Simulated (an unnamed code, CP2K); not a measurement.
A CP2K input for a self-consistent single point of MgB2 (P6/mmm, 3 atoms in the cell) (DFT LDA (Pade form), GPW, DZVP-MOLOPT-SR-GTH basis, GTH-PADE potentials (GTH_POTENTIALS)):

```
&GLOBAL
  PROJECT calc
  RUN_TYPE ENERGY_FORCE
  PRINT_LEVEL LOW
&END GLOBAL
&FORCE_EVAL
  METHOD Quickstep
  STRESS_TENSOR ANALYTICAL
  &DFT
    BASIS_SET_FILE_NAME BASIS_MOLOPT
    POTENTIAL_FILE_NAME GTH_POTENTIALS
    &QS
      METHOD GPW
      EPS_DEFAULT 1E-10
    &END QS
    &MGRID
      CUTOFF 1000
      REL_CUTOFF 50
      NGRIDS 5
    &END MGRID
    &SCF
      SCF_GUESS ATOMIC
      EPS_SCF 1E-6
      MAX_SCF 100
      ADDED_MOS 4
      &DIAGONALIZATION
        ALGORITHM STANDARD
      &END DIAGONALIZATION
      &MIXING
        METHOD BROYDEN_MIXING
        ALPHA 0.3
        NBUFFER 12
        BETA 1
      &END MIXING
      &SMEAR ON
        METHOD FERMI_DIRAC
        ELECTRONIC_TEMPERATURE [K] 1160.45
      &END SMEAR
    &END SCF
    &KPOINTS
      SCHEME MONKHORST-PACK 13 13 10
      GAMMA_CENTERED T
    &END KPOINTS
    &XC
      &XC_FUNCTIONAL PADE
      &END XC_FUNCTIONAL
    &END XC
    &PRINT
      &MO
        EIGENVALUES T
        OCCUPATION_NUMBERS T
        NDIGITS 8
        FILENAME mo
        &EACH
          QS_SCF 0
        &END EACH
        ADD_LAST NUMERIC
      &END MO
      &MULLIKEN OFF
      &END MULLIKEN
    &END PRINT
  &END DFT
  &SUBSYS
    &CELL
      A 2.99721700 0.00000000 0.00000000
      B -1.49860800 2.59566600 0.00000000
      C 0.00000000 0.00000000 3.44552300
      PERIODIC XYZ
    &END CELL
    &COORD
      SCALED
      Mg       0.00000000     0.00000000     0.00000000
      B        0.66666700     0.33333300     0.50000000
      B        0.33333300     0.66666700     0.50000000
    &END COORD
    &KIND Mg
      BASIS_SET DZVP-MOLOPT-SR-GTH
      POTENTIAL GTH-PADE-q10
    &END KIND
    &KIND B
      BASIS_SET DZVP-MOLOPT-SR-GTH
      POTENTIAL GTH-PADE-q3
    &END KIND
  &END SUBSYS
  &PRINT
    &FORCES ON
    &END FORCES
    &STRESS_TENSOR ON
    &END STRESS_TENSOR
  &END PRINT
&END FORCE_EVAL
```

Task: Give the unnamed-code input for the same structure, mesh, smearing and functional.

Result: One input that does it (others would too):

Unnamed-code input:
```yaml
crystal:
  lattice:
    - [2.997217, 0.000000, 0.000000]
    - [-1.498608, 2.595666, 0.000000]
    - [0.000000, 0.000000, 3.445523]
  atoms:
    - { symbol: Mg, position: [0.000000, 0.000000, 0.000000] }
    - { symbol: B, position: [0.666667, 0.333333, 0.500000] }
    - { symbol: B, position: [0.333333, 0.666667, 0.500000] }
kpoints:
  mp_grid:
    grid: [13, 13, 10]
hamiltonian:
  xc: lda
  pseudopotentials:
    paw: { folder: ./paw }
    kind: paw
scf:
  occupations:
    method: fermi_dirac
    width: 0.1 eV
output:
  forces: true
  eigenvalues: true
  stress: true
```

Basis settings and potentials, where a program has them, do not carry over. This input uses DFT, LDA (PW92), plane waves, PAW files made with PBE. LDA parametrisations can differ slightly between programs. Both were run: pressure 8.27 GPa in CP2K and 5.26 in the unnamed code. The unnamed code's pressure is the one without its finite-basis correction.

On CP2K: the starting cell comes from a database of computed structures (which also holds hypothetical and non-ambient phases and stackings), without a prior relaxation at this level. Its lattice was rescaled by a random factor within 2.5 % of one. Values carry the incompleteness of an atom-centred basis. With a pressure of about 8 GPa the cell is away from its equilibrium volume at this level.

On the unnamed code: the starting cell comes from a database of computed structures (which also holds hypothetical and non-ambient phases and stackings), without a prior relaxation at this level. Its lattice was rescaled by a random factor within 2.5 % of one. With a pressure of about 5 GPa the cell is away from its equilibrium volume at this level.
